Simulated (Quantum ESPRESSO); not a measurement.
Sensitivity of a calculation on Cd₃Pd (P1, 4 atoms in the cell) to its settings

```yaml
crystal:
  lattice:
    - [4.20848, 0.00000, 0.00000]
    - [0.00000, 4.20848, 0.00000]
    - [0.00000, 0.00000, 4.20848]
  atoms:
    - { symbol: Cd, position: [0.00361, 0.48714, 0.49622] }
    - { symbol: Cd, position: [0.48941, 0.01570, 0.50199] }
    - { symbol: Cd, position: [0.49880, 0.49545, 0.00817] }
    - { symbol: Pd, position: [0.00818, 0.00171, 0.99361] }
```

Base run A: PBEsol, PSlibrary PAW (PBE) pseudopotentials (Quantum ESPRESSO), self-consistent single point.

Its settings: ecutwfc = 45 Ry; ecutrho = 540 Ry; occupations = smearing; smearing = gaussian; degauss = 0.0099958 Ry; input_dft = pbesol; potentials = {Cd: Cd.pbe-n-kjpaw_psl.1.0.0.UPF, Pd: Pd.pbe-n-kjpaw_psl.1.0.0.UPF}; K_POINTS = automatic 4 4 4 1 1 1; conv_thr = 1e-09 Ry; mixing_beta = 0.4.

The starting cell comes from a database of computed structures (which also holds hypothetical and non-ambient phases and stackings), without a prior relaxation at this level. Its atoms were displaced at random from the sites of space group no. 221. Spin polarisation is off. In the base run, with a pressure of about -5 GPa the cell is away from its equilibrium volume at this level. Without a gap this mesh is coarse (it stands for a supercell whose shortest vector is 17 Å).

ΔF is the free energy per atom less that of run A. A dash stands where there is no value to compare (another energy zero or no entropy term, no result, no spin, no clean gap, or a mesh too coarse for one). Absolute energies have different zeros for different potentials, functionals, Hubbard and dispersion terms and are not compared across them.

```tsv
run	change	ΔF (meV/atom)	pressure (GPa)	largest force (eV/Å)	k-points	valence electrons
A	base	0.00	-4.58	0.646	32	46
B	degauss: 0.0099958 Ry → 0.02205 Ry; K_POINTS: automatic 4 4 4 1 1 1 → automatic 8 8 8 1 1 1	-7.0	-4.12	0.621	256	46
C	ecutrho: 540 Ry → 225 Ry	-2.4	-4.58	0.645	32	46
D	vdw_corr: default → grimme-d3; dftd3_version: default → 4; dftd3_threebody: default → false [PBEsol-D3(BJ)]	–	-8.88	0.646	32	46
E	smearing: gaussian → fermi-dirac; degauss: 0.0099958 Ry → 0.02205 Ry	-44.9	-4.14	0.643	32	46
F	degauss: 0.0099958 Ry → 0.0147 Ry	-3.1	-4.58	0.646	32	46
G	K_POINTS: automatic 4 4 4 1 1 1 → automatic 5 5 5 1 1 1	8.2	-4.20	0.572	63	46
H	ecutwfc: 45 Ry → 68 Ry; ecutrho: 540 Ry → 816 Ry	-50.7	-3.01	0.647	32	46
I	ecutwfc: 45 Ry → 105 Ry; ecutrho: 540 Ry → default; input_dft: pbesol → default; pseudopotentials: {Cd: Cd.pbe-n-kjpaw_psl.1.0.0.UPF, Pd: Pd.pbe-n-kjpaw_psl.1.0.0.UPF} → {Cd: Cd.upf, Pd: Pd.upf} [still PBEsol; PseudoDojo fully relativistic norm-conserving (PBEsol) pseudopotentials]	–	-3.66	0.624	32	78
J	conv_thr: 1e-09 Ry → 1e-05 Ry	0.06	-5.25	0.617	32	46
K	occupations: smearing → tetrahedra_lin; smearing: gaussian → default; degauss: 0.0099958 Ry → default	128.6	-3.48	0.601	32	46
L	mixing_ndim: default → 4	0.00	-4.58	0.646	32	46
```

Run F against A: The free energy goes down by 3.1 meV/atom, the pressure stays at -4.58 GPa and the largest force stays at 0.646 eV/Å.

Run L against A: The free energy stays essentially unchanged (within 1 meV/atom), the pressure stays at -4.58 GPa and the largest force stays at 0.646 eV/Å.

Run H against A: The free energy drops by 50.7 meV/atom, the pressure goes from -4.58 to -3.01 GPa and the largest force hardly changes (0.646 to 0.647 eV/Å).
